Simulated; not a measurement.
(GaN)7/(TaN)7 rock salt (110) superlattice on MgO (GaN and TaN held in this type, which need not be the stable form)

A (110) superlattice of 7 layers of GaN and 7 of TaN (both in the rock salt type), in-plane lattice that of MgO; the cell holds Ga7N14Ta7 (GaN and TaN held in this type, which need not be the stable form). The atoms were relaxed from rock salt positions, and the TaN layer has distorted strongly: its Ta planes are unevenly spaced, and most of its N atoms have moved out of them. The barriers hold for this distorted layer, not for ideal rock salt TaN. TaN is a metal, and barriers are from its Fermi level to the edges of the other layer. The negative electron barrier means that GaN's conduction band edge lies below the Fermi level, so electrons meet no barrier and can spill into the GaN. Both values then hold for this thin layer and not for a contact to thick GaN, and they rest on PBE's gap, which is typically too small.

Level of theory: PBE (plane waves to 420 eV, PAW). No spin–orbit coupling; the runs are not spin-polarised. Its k-point mesh 12×9×2, Fermi–Dirac width 0.05 eV.

```
Quantity                                                                               Result
----------------------------------------------------------------------  ---------------------
period                                                                                22.29 Å
in-plane lattice vector                                                               3.008 Å
strain of bulk GaN held on this lattice, in plane and along the normal  -0.34 %, then +0.15 %
strain of bulk TaN held on this lattice, in plane and along the normal  -3.71 %, then +4.56 %
hole barrier (PBE)                                                                    1.66 eV
electron barrier (PBE)                                                               -1.26 eV
```

```yaml
crystal:
  lattice:
    - [3.00776, 0.00000, 0.00000]
    - [0.00000, 4.25361, 0.00000]
    - [0.00000, 0.00000, 22.29040]
  atoms:
    - { symbol: Ga, position: [0.00000, 0.00000, 0.00660] }
    - { symbol: N, position: [0.00000, 0.50000, 0.99955] }
    - { symbol: Ga, position: [0.50000, 0.50000, 0.07128] }
    - { symbol: N, position: [0.50000, 0.00000, 0.07117] }
    - { symbol: Ga, position: [0.00000, 0.00000, 0.14078] }
    - { symbol: N, position: [0.00000, 0.50000, 0.13871] }
    - { symbol: Ga, position: [0.50000, 0.50000, 0.20809] }
    - { symbol: N, position: [0.50000, 0.00000, 0.20809] }
    - { symbol: Ga, position: [0.00000, 0.00000, 0.27540] }
    - { symbol: N, position: [0.00000, 0.50000, 0.27748] }
    - { symbol: Ga, position: [0.50000, 0.50000, 0.34490] }
    - { symbol: N, position: [0.50000, 0.00000, 0.34502] }
    - { symbol: Ga, position: [0.00000, 0.00000, 0.40959] }
    - { symbol: N, position: [0.00000, 0.50000, 0.41664] }
    - { symbol: Ta, position: [0.50000, 0.50000, 0.49325] }
    - { symbol: N, position: [0.50000, 0.00000, 0.47924] }
    - { symbol: Ta, position: [0.00000, 0.00000, 0.55415] }
    - { symbol: N, position: [0.00000, 0.50000, 0.56817] }
    - { symbol: Ta, position: [0.50000, 0.50000, 0.63974] }
    - { symbol: N, position: [0.50000, 0.00000, 0.63033] }
    - { symbol: Ta, position: [0.00000, 0.00000, 0.70809] }
    - { symbol: N, position: [0.00000, 0.50000, 0.70809] }
    - { symbol: Ta, position: [0.50000, 0.50000, 0.77645] }
    - { symbol: N, position: [0.50000, 0.00000, 0.78585] }
    - { symbol: Ta, position: [0.00000, 0.00000, 0.86203] }
    - { symbol: N, position: [0.00000, 0.50000, 0.84801] }
    - { symbol: Ta, position: [0.50000, 0.50000, 0.92293] }
    - { symbol: N, position: [0.50000, 0.00000, 0.93695] }
```
